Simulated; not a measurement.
Here is the system:

```xyz
2
Lattice="-0.0265 2.8122 2.8621 2.8122 -0.0265 2.8621 2.7857 2.7857 0.0000" Properties=species:S:1:pos:R:3 pbc="T T T"
Al     0.0000     0.0000     0.0082
As     4.1785     4.1785     4.2850
```

All values below come from PBEsol with spin-orbit coupling, rigid bands (plane waves, PAW). Condition of this run: uniaxial stress along [110] of 2 GPa (compression positive) (the target of the relaxation). How the cell was made: cell and atoms relaxed with PBEsol, then loaded as said.

Task: Predict the electron conductivity mass (n e² τ/σ) at 300 K, by direction if it differs.

Result: 0.38 (x), 0.38 (y), 0.26 (z) mₑ.

Task: What conductivity effective mass do dilute holes have at 300 K?

Result: 0.33 (x), 0.33 (y), 0.60 (z) mₑ, from the diagonal elements of σ. Here x and y are not principal axes: the stress makes σ_xy nearly as large as σ_xx, so holes are lighter than these x and y values along [110] and far heavier perpendicular to it in the xy plane.

Task: And the band gap?

Result: 1.12 eV at this level; semilocal functionals usually fall short of the measured gap.

Rigid bands, one relaxation time for all states, no polarons.
